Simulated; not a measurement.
## Generalised stacking-fault line: GaN (wurtzite), pyramidal II {11-22} plane, cut in the gap of 1.03 Å between GaGa and NN layers, slip along 1/3<11-23>

Level of theory: PBE (plane waves to 420 eV, PAW).

One fault in a tilted periodic cell of 24 layers (16.457 Å high, held); atoms relax along the normal alone, which with the held height raises the peaks somewhat. Slip vector 6.152 Å long. k-points: Γ-centred 5×4×2 mesh; occupations: Fermi-Dirac, 0.050 eV; spin polarisation not allowed. Spin-orbit coupling is left out.

| fraction of slip | γ (mJ/m²) |
|---|---|
| 0.000 | 0 |
| 0.056 | 632 |
| 0.111 | 1803 |
| 0.167 | 2713 |
| 0.222 | 3172 |
| 0.278 | 3234 |
| 0.333 | 3005 |
| 0.389 | 2607 |
| 0.444 | 2097 |
| 0.500 | 1511 |
| 0.556 | 1236 |
| 0.611 | 1616 |
| 0.667 | 2149 |
| 0.722 | 2437 |
| 0.778 | 2352 |
| 0.833 | 1938 |
| 0.889 | 1292 |
| 0.944 | 500 |

```
Quantity                                                                                            Result
--------------------------------------------------------------------------  ------------------------------
highest fault energy on the line                                            3230 mJ/m² at 0.28 of the slip
first maximum (unstable fault energy)                                                   3230 mJ/m² at 0.28
inner minima (faults that can rest on this line)                                        1240 mJ/m² at 0.56
steepest rise (ideal shear stress of rigid slip, from neighbouring points)                          34 GPa
pressure of the held cell at the peak                                                             6.16 GPa
```
